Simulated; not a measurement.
# From total energies to the order of phases: HfO2 with one Sn

Cells of 16 cation and 32 anion sites of HfO2, atoms and cell relaxed at PBE from the phase named, static lattice at 0 K. Energies are per cation site over the monoclinic cell of the same make-up. Metal guests replace cations. These are ordered model cells; other placings weren't searched. A relaxation keeps the symmetry of its start, so cells that end above P1 had no distortion open that lowers it, and may be saddles; none was kicked.

Plane-wave PAW runs of the program, PBE at 420 eV, r2SCAN at 500 eV on the PBE geometry, without spin–orbit coupling or a Hubbard term. No spin polarisation.

| phase | total energy of the cell, PBE (eV) | volume (Å³) | highest filled to lowest empty level, PBE (eV) | space group at the end |
|---|---|---|---|---|
| monoclinic | -260083.719 | 569.2 | 3.38 | P1 |
| polar orthorhombic | -260082.522 | 550.1 | 3.50 | P1 |
| antipolar orthorhombic | -260082.627 | 543.4 | 3.42 | P1 |
| tetragonal | -260081.322 | 548.4 | 3.70 | P-42m |

Q: Give each phase's energy per cation site against the monoclinic cell, and name the lowest of the phases shown.

A: 
- polar orthorhombic: (-260082.522 − (-260083.719)) eV / 16 = +75 meV
- antipolar orthorhombic: (-260082.627 − (-260083.719)) eV / 16 = +68 meV
- tetragonal: (-260081.322 − (-260083.719)) eV / 16 = +150 meV

The monoclinic cell is the lowest of those shown, at 0 K; surfaces, strain and heat, which films add, aren't in these numbers. On the same geometries r2SCAN gives +58 meV (polar orthorhombic), +44 meV (antipolar orthorhombic), +137 meV (tetragonal).
